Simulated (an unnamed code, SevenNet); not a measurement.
Equilibrium volume per atom of SiO2 (C2/c, No. 15, 18 atoms in the cell; start mp-12787) at several levels of theory

No measured value is used here.

| level (code) | value (Å³/atom) |
|---|---|
| SevenNet-l3i5 | 13.85 |
| LDA (unnamed code) | 12.09 |
| PBE (unnamed code) | 13.82 |
| PBEsol (unnamed code) | 13.03 |
| PBE-D3(BJ) (unnamed code) | [?] |
| PBE-D4 (unnamed code) | 12.54 |
| r²SCAN (unnamed code) | [?] |
| r²SCAN+rVV10 (unnamed code) | 12.14 |

What belongs in the gaps?


- PBE-D3(BJ) (unnamed code), value (Å³/atom): 12.59
- r²SCAN (unnamed code), value (Å³/atom): 12.65

SevenNet-l3i5, LDA, PBE, PBEsol, PBE-D3(BJ), PBE-D4, r²SCAN, r²SCAN+rVV10: the relaxation could not lower the start's symmetry, so the cell can be a saddle point above a distorted one. The unnamed code's density-functional and Hartree–Fock values are scalar-relativistic unless marked +SOC, with PAW data made under PBE.

Machine-learned potentials (SevenNet-l3i5) are trained on DFT data: a solid inside that data is no test of them.

A start named mp-… is a Materials Project structure, which need not be a measured phase.
